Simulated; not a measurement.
We look at the energy of the reaction as written. Reaction: cell B + 2 O2 (gas) → cell A. The sign is products less reactants.

Cell A: a periodic stack of composition Mo60Si22O48, 6.01 g/cm³, strained in plane, with a, b and their angle held at those of Mo (bcc, Im-3m); metallic (partly filled levels) with PBE; spin state with PBE: run without spin, k-point mesh 4×4×2.
```yaml
crystal:
  lattice:
    - [9.47887, 0.00183, -0.28834]
    - [0.00172, 8.94018, 0.11323]
    - [-0.72781, 0.30314, 23.32399]
  atoms:
    - { symbol: Mo, position: [0.95315, 0.06622, 0.98878] }
    - { symbol: Mo, position: [0.12781, 0.31448, 0.99317] }
    - { symbol: Mo, position: [0.13767, 0.05834, 0.08564] }
    - { symbol: Mo, position: [0.97101, 0.30778, 0.08554] }
    - { symbol: Mo, position: [0.98643, 0.05244, 0.18087] }
    - { symbol: Mo, position: [0.15370, 0.30147, 0.18408] }
    - { symbol: Mo, position: [0.17072, 0.03880, 0.27660] }
    - { symbol: Mo, position: [0.99984, 0.29960, 0.27788] }
    - { symbol: Mo, position: [0.01022, 0.03814, 0.36637] }
    - { symbol: Mo, position: [0.18656, 0.28191, 0.37103] }
    - { symbol: Mo, position: [0.95321, 0.57422, 0.99733] }
    - { symbol: Mo, position: [0.12938, 0.81568, 0.99584] }
    - { symbol: Mo, position: [0.14077, 0.55710, 0.08867] }
    - { symbol: Mo, position: [0.97165, 0.81065, 0.08658] }
    - { symbol: Mo, position: [0.98512, 0.55142, 0.18271] }
    - { symbol: Mo, position: [0.15272, 0.80032, 0.18388] }
    - { symbol: Mo, position: [0.16872, 0.54968, 0.28201] }
    - { symbol: Mo, position: [0.00299, 0.79011, 0.27951] }
    - { symbol: Mo, position: [0.01825, 0.54044, 0.38311] }
    - { symbol: Mo, position: [0.16558, 0.81373, 0.39032] }
    - { symbol: Mo, position: [0.30022, 0.05666, 0.99032] }
    - { symbol: Mo, position: [0.45871, 0.31690, 0.99305] }
    - { symbol: Mo, position: [0.47194, 0.05635, 0.08547] }
    - { symbol: Mo, position: [0.30440, 0.30392, 0.08747] }
    - { symbol: Mo, position: [0.31936, 0.04972, 0.18299] }
    - { symbol: Mo, position: [0.48655, 0.29959, 0.18182] }
    - { symbol: Mo, position: [0.50161, 0.04378, 0.27894] }
    - { symbol: Mo, position: [0.33300, 0.29839, 0.27807] }
    - { symbol: Mo, position: [0.34246, 0.04628, 0.36982] }
    - { symbol: Mo, position: [0.51987, 0.29508, 0.37363] }
    - { symbol: Mo, position: [0.28866, 0.55844, 0.99641] }
    - { symbol: Mo, position: [0.45693, 0.80028, 0.99570] }
    - { symbol: Mo, position: [0.47248, 0.55571, 0.08667] }
    - { symbol: Mo, position: [0.30407, 0.80701, 0.08858] }
    - { symbol: Mo, position: [0.31878, 0.55174, 0.18395] }
    - { symbol: Mo, position: [0.48664, 0.80041, 0.18293] }
    - { symbol: Mo, position: [0.50072, 0.54768, 0.27931] }
    - { symbol: Mo, position: [0.33492, 0.79088, 0.28259] }
    - { symbol: Mo, position: [0.34910, 0.53528, 0.37482] }
    - { symbol: Mo, position: [0.51512, 0.78519, 0.37654] }
    - { symbol: Mo, position: [0.61709, 0.05424, 0.99467] }
    - { symbol: Mo, position: [0.79884, 0.31627, 0.99523] }
    - { symbol: Mo, position: [0.80648, 0.05591, 0.08501] }
    - { symbol: Mo, position: [0.63628, 0.30736, 0.08646] }
    - { symbol: Mo, position: [0.65306, 0.05105, 0.18363] }
    - { symbol: Mo, position: [0.82087, 0.30144, 0.18247] }
    - { symbol: Mo, position: [0.83204, 0.04280, 0.27638] }
    - { symbol: Mo, position: [0.66584, 0.30181, 0.28000] }
    - { symbol: Mo, position: [0.67925, 0.04046, 0.36850] }
    - { symbol: Mo, position: [0.84672, 0.28930, 0.37346] }
    - { symbol: Mo, position: [0.61970, 0.56218, 0.98868] }
    - { symbol: Mo, position: [0.79446, 0.81405, 0.98962] }
    - { symbol: Mo, position: [0.80187, 0.55974, 0.08730] }
    - { symbol: Mo, position: [0.64141, 0.80432, 0.08833] }
    - { symbol: Mo, position: [0.65217, 0.54968, 0.18377] }
    - { symbol: Mo, position: [0.82080, 0.80110, 0.18254] }
    - { symbol: Mo, position: [0.83984, 0.54639, 0.27920] }
    - { symbol: Mo, position: [0.66935, 0.79036, 0.27993] }
    - { symbol: Mo, position: [0.68820, 0.54300, 0.37672] }
    - { symbol: Mo, position: [0.84463, 0.79420, 0.37496] }
    - { symbol: Si, position: [0.05578, 0.68021, 0.52803] }
    - { symbol: Si, position: [0.56212, 0.56645, 0.47375] }
    - { symbol: Si, position: [0.63122, 0.11681, 0.77601] }
    - { symbol: O, position: [0.30031, 0.93521, 0.44944] }
    - { symbol: O, position: [0.37470, 0.81691, 0.84349] }
    - { symbol: O, position: [0.45685, 0.14893, 0.92858] }
    - { symbol: Si, position: [0.53898, 0.33355, 0.67769] }
    - { symbol: O, position: [0.71459, 0.92987, 0.57348] }
    - { symbol: O, position: [0.03286, 0.01314, 0.82621] }
    - { symbol: O, position: [0.91035, 0.12701, 0.61469] }
    - { symbol: O, position: [0.42422, 0.85052, 0.61624] }
    - { symbol: Si, position: [0.31059, 0.81252, 0.90741] }
    - { symbol: O, position: [0.41490, 0.14248, 0.52148] }
    - { symbol: O, position: [0.03129, 0.07800, 0.71489] }
    - { symbol: O, position: [0.79575, 0.60139, 0.74266] }
    - { symbol: O, position: [0.22225, 0.58130, 0.66417] }
    - { symbol: O, position: [0.57695, 0.94541, 0.78401] }
    - { symbol: O, position: [0.09215, 0.52083, 0.56327] }
    - { symbol: O, position: [0.67774, 0.22148, 0.55871] }
    - { symbol: O, position: [0.80264, 0.13132, 0.77438] }
    - { symbol: O, position: [0.55755, 0.17820, 0.71533] }
    - { symbol: O, position: [0.69529, 0.40269, 0.66989] }
    - { symbol: Si, position: [0.32548, 0.56832, 0.72325] }
    - { symbol: O, position: [0.51969, 0.42020, 0.91310] }
    - { symbol: O, position: [0.46095, 0.30639, 0.61465] }
    - { symbol: O, position: [0.12994, 0.80180, 0.89552] }
    - { symbol: O, position: [0.05095, 0.28924, 0.78718] }
    - { symbol: O, position: [0.95362, 0.50569, 0.66144] }
    - { symbol: O, position: [0.42135, 0.66535, 0.44535] }
    - { symbol: Si, position: [0.00123, 0.09998, 0.46387] }
    - { symbol: O, position: [0.58611, 0.21585, 0.83050] }
    - { symbol: O, position: [0.89078, 0.75872, 0.82792] }
    - { symbol: Si, position: [0.74313, 0.75180, 0.56851] }
    - { symbol: Si, position: [0.06268, 0.13062, 0.64972] }
    - { symbol: Si, position: [0.98034, 0.87649, 0.86637] }
    - { symbol: Si, position: [0.49463, 0.78969, 0.79701] }
    - { symbol: Si, position: [0.79242, 0.08800, 0.56415] }
    - { symbol: O, position: [0.87366, 0.08195, 0.50516] }
    - { symbol: Si, position: [0.17748, 0.38540, 0.81868] }
    - { symbol: O, position: [0.63098, 0.66789, 0.52590] }
    - { symbol: O, position: [0.82995, 0.47498, 0.84847] }
    - { symbol: O, position: [0.89939, 0.73072, 0.54385] }
    - { symbol: Si, position: [0.78118, 0.62456, 0.81042] }
    - { symbol: O, position: [0.61732, 0.66984, 0.82133] }
    - { symbol: O, position: [0.40568, 0.72376, 0.74072] }
    - { symbol: O, position: [0.44481, 0.44247, 0.71482] }
    - { symbol: O, position: [0.93898, 0.25891, 0.92715] }
    - { symbol: O, position: [0.49852, 0.41857, 0.50780] }
    - { symbol: O, position: [0.17548, 0.00808, 0.63025] }
    - { symbol: O, position: [0.10974, 0.45350, 0.87529] }
    - { symbol: Si, position: [0.97453, 0.12908, 0.77536] }
    - { symbol: Si, position: [0.94949, 0.44566, 0.90329] }
    - { symbol: O, position: [0.06482, 0.68646, 0.45741] }
    - { symbol: Si, position: [0.47279, 0.27483, 0.87405] }
    - { symbol: O, position: [0.13473, 0.29629, 0.64305] }
    - { symbol: O, position: [0.73865, 0.68327, 0.63364] }
    - { symbol: O, position: [0.31820, 0.28760, 0.83945] }
    - { symbol: O, position: [0.88196, 0.93378, 0.91713] }
    - { symbol: Si, position: [0.26847, 0.88367, 0.60134] }
    - { symbol: Si, position: [0.79507, 0.54935, 0.67675] }
    - { symbol: O, position: [0.14402, 0.13567, 0.50560] }
    - { symbol: O, position: [0.22658, 0.51847, 0.77563] }
    - { symbol: Si, position: [0.29165, 0.11429, 0.47082] }
    - { symbol: O, position: [0.16864, 0.80451, 0.55278] }
    - { symbol: Si, position: [0.51369, 0.27304, 0.55068] }
    - { symbol: Si, position: [0.10055, 0.47450, 0.63210] }
    - { symbol: O, position: [0.68403, 0.20986, 0.42251] }
    - { symbol: O, position: [0.69262, 0.86852, 0.42491] }
    - { symbol: O, position: [0.19550, 0.44805, 0.42566] }
    - { symbol: O, position: [0.85818, 0.45618, 0.42954] }
```

Cell B: a periodic stack of composition Mo60Si22O44, 6.01 g/cm³, strained in plane, with a, b and their angle held at those of Mo (bcc, Im-3m); metallic (partly filled levels) with PBE; spin state with PBE: run without spin, k-point mesh 4×4×2.
```
CELL_PARAMETERS angstrom
      9.48292     0.00019    -0.08062
      0.00017     8.94081     0.04106
     -0.20349     0.10993    23.08328
ATOMIC_POSITIONS crystal
  Mo 0.94436 0.01669 0.98971
  Mo 0.11374 0.27023 0.99661
  Mo 0.11423 0.02127 0.08988
  Mo 0.94732 0.26868 0.08868
  Mo 0.95166 0.01983 0.18702
  Mo 0.11821 0.27012 0.18733
  Mo 0.12233 0.01691 0.28429
  Mo 0.95467 0.26916 0.28301
  Mo 0.95612 0.00966 0.37725
  Mo 0.13421 0.25985 0.37253
  Mo 0.94315 0.53164 0.99848
  Mo 0.11292 0.77299 0.99540
  Mo 0.11450 0.52136 0.09056
  Mo 0.94850 0.77567 0.08974
  Mo 0.95218 0.52015 0.18748
  Mo 0.11729 0.76969 0.18816
  Mo 0.12166 0.51744 0.28735
  Mo 0.95472 0.76472 0.28601
  Mo 0.95791 0.51494 0.38402
  Mo 0.11533 0.77389 0.37979
  Mo 0.28722 0.02677 0.99649
  Mo 0.44424 0.27920 0.99554
  Mo 0.44733 0.02271 0.08977
  Mo 0.28058 0.27086 0.09187
  Mo 0.28454 0.01851 0.18782
  Mo 0.45126 0.27018 0.18671
  Mo 0.45666 0.01853 0.28486
  Mo 0.29005 0.26788 0.28324
  Mo 0.29447 0.00390 0.38659
  Mo 0.45536 0.26978 0.37638
  Mo 0.27467 0.52039 0.99795
  Mo 0.44072 0.76243 0.99821
  Mo 0.44661 0.52090 0.09026
  Mo 0.27911 0.77239 0.09146
  Mo 0.28487 0.52160 0.18917
  Mo 0.45045 0.77042 0.18778
  Mo 0.45284 0.51900 0.28574
  Mo 0.28771 0.76655 0.28836
  Mo 0.31413 0.51390 0.38919
  Mo 0.45499 0.77374 0.38107
  Mo 0.60948 0.02160 0.99603
  Mo 0.78512 0.26568 0.99669
  Mo 0.77983 0.02193 0.09124
  Mo 0.61244 0.27175 0.08967
  Mo 0.61826 0.01870 0.18685
  Mo 0.78514 0.26971 0.18720
  Mo 0.78908 0.01498 0.28376
  Mo 0.62366 0.26762 0.28070
  Mo 0.62295 0.01557 0.37718
  Mo 0.79052 0.26478 0.37364
  Mo 0.60518 0.52796 0.99425
  Mo 0.77440 0.77652 0.99838
  Mo 0.77679 0.52030 0.09076
  Mo 0.61789 0.77264 0.09169
  Mo 0.61844 0.52124 0.18722
  Mo 0.78510 0.76976 0.18692
  Mo 0.78973 0.51824 0.28262
  Mo 0.62243 0.76720 0.28498
  Mo 0.63848 0.51236 0.37493
  Mo 0.78216 0.76610 0.37914
  Si 0.07897 0.66760 0.51726
  Si 0.58413 0.60934 0.47660
  Si 0.68433 0.12363 0.77730
  O  0.28600 0.04151 0.48083
  O  0.40832 0.84057 0.84534
  O  0.46764 0.12200 0.92564
  Si 0.61151 0.36314 0.68690
  O  0.81893 0.93667 0.56861
  O  0.09446 0.99132 0.80273
  O  0.91232 0.19699 0.60863
  O  0.39823 0.89560 0.57746
  Si 0.32712 0.80809 0.90653
  O  0.39766 0.27180 0.53231
  O  0.06147 0.08943 0.69567
  O  0.84042 0.68372 0.73834
  O  0.28753 0.58378 0.66292
  O  0.61639 0.95687 0.78015
  O  0.15273 0.54767 0.56173
  O  0.67122 0.18479 0.54509
  O  0.85638 0.12793 0.77573
  O  0.62324 0.20063 0.71835
  O  0.76903 0.43589 0.68502
  Si 0.37421 0.58081 0.72402
  O  0.53974 0.39330 0.92117
  O  0.54212 0.34649 0.62333
  O  0.15140 0.80279 0.88898
  O  0.10385 0.28090 0.78119
  O  0.00859 0.57829 0.65933
  O  0.41344 0.64572 0.45748
  Si 0.97734 0.27656 0.45612
  O  0.63182 0.21404 0.83495
  O  0.89193 0.80962 0.83996
  Si 0.78158 0.76162 0.56024
  Si 0.07626 0.16831 0.63167
  Si 0.02618 0.91066 0.85891
  Si 0.52621 0.80793 0.79609
  Si 0.82624 0.11382 0.55645
  O  0.92062 0.14068 0.49807
  Si 0.21977 0.38322 0.81508
  O  0.64744 0.74908 0.51557
  O  0.87883 0.51936 0.83760
  O  0.90967 0.67086 0.52874
  Si 0.81232 0.67199 0.80753
  O  0.64298 0.68372 0.81948
  O  0.43776 0.74512 0.74020
  O  0.50721 0.46646 0.72433
  O  0.93983 0.34633 0.93636
  O  0.60466 0.46737 0.52183
  O  0.15996 0.06871 0.58621
  O  0.14414 0.45545 0.87174
  Si 0.02591 0.12516 0.76247
  Si 0.98598 0.50282 0.89486
  O  0.10150 0.61427 0.44805
  Si 0.50077 0.25604 0.87602
  O  0.15412 0.32928 0.64029
  O  0.76069 0.69097 0.62517
  O  0.35756 0.28679 0.83746
  O  0.97224 0.02964 0.90625
  Si 0.26005 0.95176 0.54858
  Si 0.84468 0.59784 0.67612
  O  0.15382 0.29840 0.47163
  O  0.26824 0.52311 0.77496
  Si 0.32143 0.22503 0.47099
  O  0.13986 0.83320 0.52275
  Si 0.55507 0.31604 0.55490
  Si 0.15041 0.50916 0.63108
```

Reference: an isolated O2 molecule (triplet) in a box of 11 × 11 × 13 Å.

Computed with an electronic-structure code (plane waves, PAW), the program's default PAW set, cutoff 420 eV. The structures are at rest with PBE, within the held lattices. Neutral cells; Fermi-Dirac smearing of at most 0.10 eV in the solids, energies taken to zero width. Both stacks are relaxed on a coarser mesh till forces fall under 0.03 eV/Å, cell A from a start prepared with the learned potential CHGNet. A dispersion term (D3(BJ), or D4 for r2SCAN) was computed beside these levels and is taken off wherever the name lacks it. Space groups of crystals are read within 0.01 Å. Static lattices, no vibrational contributions. Cells are local rest points, mostly with their start's symmetry. No Hubbard U is applied. No correction for cell size.

Question: What is the computed value (PBE)?

Answer: -14.05 eV, for cell B + 2 O2 (gas) → cell A.

The program is a first-principles code.
